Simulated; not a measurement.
**Hf, response to strain**

Base system: Hf in the hcp (Mg type) structure (space group P6_3/mmc, No. 194; a = 3.117 Å, c = 4.950 Å; relaxed with 0.1 eV smearing). Axes: x lies along a and z along c of the hexagonal cell.

Strains are applied to the cell and any free atomic positions relax; under biaxial strain the out-of-plane vector relaxes too.

All numbers come from LDA (PAW; 420 eV plane waves; scalar-relativistic without spin-orbit coupling).

Candidates:
(a) biaxial strain +2.50 %, plane normal [001], relaxed out of plane
(b) biaxial strain +1.50 %, plane normal [001], relaxed out of plane
(c) biaxial strain +3.00 %, plane normal [001], relaxed out of plane
(d) biaxial strain −3.00 %, plane normal [001], relaxed out of plane

Task: Order them by out-of-plane strain, highest first.

Result: (d) biaxial strain −3.00 %, plane normal [001], relaxed out of plane (+2.51 %), (b) biaxial strain +1.50 %, plane normal [001], relaxed out of plane (-1.09 %), (a) biaxial strain +2.50 %, plane normal [001], relaxed out of plane (-1.81 %), (c) biaxial strain +3.00 %, plane normal [001], relaxed out of plane (-2.16 %)

No phonon test of stability was made. The final runs are not spin-polarised.
